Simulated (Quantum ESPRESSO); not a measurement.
A user runs Quantum ESPRESSO on CaI₂ (P-3m1, 3 atoms in the cell) and asks whether the run is sound. The aim is a self-consistent single point with DFT, PBEsol, plane waves, PseudoDojo standard norm-conserving (PBESOL) pseudopotentials.

Cell that was meant: a = 4.4800 Å, b = 4.4800 Å, c = 6.9600 Å, α = 90.00°, β = 90.00°, γ = 120.00°.

Part of the input:

```fortran
/
&SYSTEM
   ibrav = 0,
   nat = 2,
   ntyp = 2,
   ecutwfc = 70,
   occupations = 'smearing',
```

Log, with long lists cut:

```
     Message from routine setup:
     using ibrav=0 with symmetry is DISCOURAGED, use correct ibrav instead
     G-vector sticks info
   [... lines left out ...]
                       cart. coord. in units 2pi/alat
        k(    1) = (   0.0000000   0.0000000   0.0000000), wk =   0.0266667
        k(    2) = (   0.0000000   0.0000000   0.2145594), wk =   0.0533333
        k(    3) = (   0.0000000   0.2309401   0.0000000), wk =   0.1600000
   [... 9 lines left out ...]

     Dense  grid:    64667 G-vectors     FFT dimensions: (  45,  45,  72)

     Initial potential from superposition of free atoms

     starting charge      16.9952, renormalised to      17.0000
     Self-consistent Calculation

     iteration #  1     ecut=    70.00 Ry     beta= 0.70

---- Real-time Memory Report at c_bands before calling an iterative solver
            91 MiB given to the printing process from OS
            62 MiB allocation reported by mallinfo(arena+hblkhd)
------------------

     Threshold (ethr) on eigenvalues was too large:
     Diagonalizing with lowered threshold

---- Real-time Memory Report at c_bands before calling an iterative solver
           101 MiB given to the printing process from OS
   [... lines left out ...]

---- Real-time Memory Report at c_bands before calling an iterative solver
           130 MiB given to the printing process from OS
            99 MiB allocation reported by mallinfo(arena+hblkhd)
------------------

     total energy              =    -103.29894721 Ry
     estimated scf accuracy    <          6.0E-10 Ry

     iteration # 10     ecut=    70.00 Ry     beta= 0.70

---- Real-time Memory Report at c_bands before calling an iterative solver
           130 MiB given to the printing process from OS
           101 MiB allocation reported by mallinfo(arena+hblkhd)
------------------
     End of self-consistent calculation

     the Fermi energy is     2.8933 ev

!    total energy              =    -103.29894721 Ry
     estimated scf accuracy    <          3.2E-12 Ry
     smearing contrib. (-TS)   =      -0.00559426 Ry
     internal energy E=F+TS    =    -103.29335295 Ry

     convergence has been achieved in  10 iterations

     Forces acting on atoms (cartesian axes, Ry/au):

     atom    1 type  1   force =     0.00000000    0.00000000   -0.00722529
     atom    2 type  2   force =     0.00000000    0.00000000    0.00722529

     Total force =     0.010218     Total SCF correction =     0.000003

          total   stress  (Ry/bohr**3)                   (kbar)     P=       -8.57
  -0.00009262   0.00000000   0.00000000          -13.63        0.00        0.00
   0.00000000  -0.00009262   0.00000000            0.00      -13.63        0.00
   0.00000000   0.00000000   0.00001038            0.00        0.00        1.53

   JOB DONE.
```

**Question.** Can these results be used? Check the input.

**Answer.** The run is not sound. The fault is an atom count that does not match the list of atoms. The program trusts the stated count: too many runs off the end of the list, too few drops the atoms left over, here the second iodine, with only a warning in the log. To fix it, make the count match the list. The run converged in 10 iterations without an error; against the sound input the pressure goes from -0.22 to -0.86 GPa, the largest force goes from 0.017 to 0.186 eV/Å and no clean gap remains on the mesh (levels overlap or are partly filled), against 3.49 eV before. The full log also holds: “Warning: card I     0.6666666667    0.3333333333    0.7500000000 ignored” and “c_bands:  1 eigenvalues not converged”.

An input that runs soundly differs in these lines (not the only fix; some lines may just follow from the change or write a value another way):
```diff
-   nat = 2,
+   nat = 3,
```

With that input, the run converged in 8 iterations: free energy E − TS -1761.2943 eV; top of the valence band (on the code's own zero) 2.80 eV; gap on the k-point mesh 3.49 eV; pressure -0.22 GPa; largest force (vector length) 0.017 eV/Å (DFT, PBEsol, plane waves, PseudoDojo standard norm-conserving (PBESOL) pseudopotentials).

On the sound input: the starting cell comes from a database of published, mostly measured structures (it also holds non-ambient and calculated ones), without a prior relaxation at this level. Spin-orbit coupling is off.
